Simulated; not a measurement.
Energy from pressure between two volumes: KCl (I4mm, 2 atoms in the cell)

```
KCl
1.0
    0.00000     3.13557     3.13557
    3.13557     0.00000     3.13557
    3.13557     3.13557     0.00000
K Cl
1 1
Direct
  0.00797   0.00797   0.99203
  0.50000   0.50000   0.50000
```

Method: PBE (plane waves, PAW).

Settings: basis.ecutwfc = 1010 eV; kpoints.mp_grid.grid = 7 7 7; hamiltonian.xc = pbe; hamiltonian.pseudopotentials = {kind: paw} (the program's default PAW files); scf.occupations.method = fermi_dirac; scf.occupations.width = 0.02 eV. This cutoff ends a ladder whose last two steps agree within 1 meV/atom.

The second cell is the first with its lattice scaled by 0.98, at the same fractional positions.

The starting cell has typed, rounded lattice constants, without a prior relaxation at this level. Its lattice was rescaled by up to half a per cent. One atom was moved a little off its site on purpose. The program's pressure includes its estimate of the finite-basis (Pulay) stress.

| cell | volume (Å³/atom) | pressure (GPa) | F less the first cell's (meV/atom) |
|---|---|---|---|
| first | 30.8281 | 0.98 | 0.00 |
| second | 29.0152 | 2.43 | ? |

Q: Estimate the energy of the second cell from the pressures, and the bulk modulus between the two volumes.

A: With P = −dF/dV, the trapezoid gives ΔF ≈ −(P₁ + P₂)/2 · ΔV = −(1.705 GPa) · (-1.8129 Å³) = 19.29 meV/atom (1 eV/Å³ = 160.22 GPa). The modulus at fixed fractional positions is B = −ΔP/Δln V = 24 GPa, a mean over the interval; zero pressure lies outside it, so this is not the modulus at equilibrium. P(V) is curved, so the trapezoid lies high by about |ΔV|³·B·(1 + B′)/(12·V̄²) = 0.41 meV/atom for an assumed B′ = 4, which leaves 18.88 meV/atom. The runs gave 18.88 meV/atom, a miss of 0.00 meV/atom. Cases were kept where this miss is small, so the page shows the method and is no test of it.

Left out of this page: 15 runs of the series outside the window shown, repeating another row's setting, or not comparable.

Keys are those of the program.
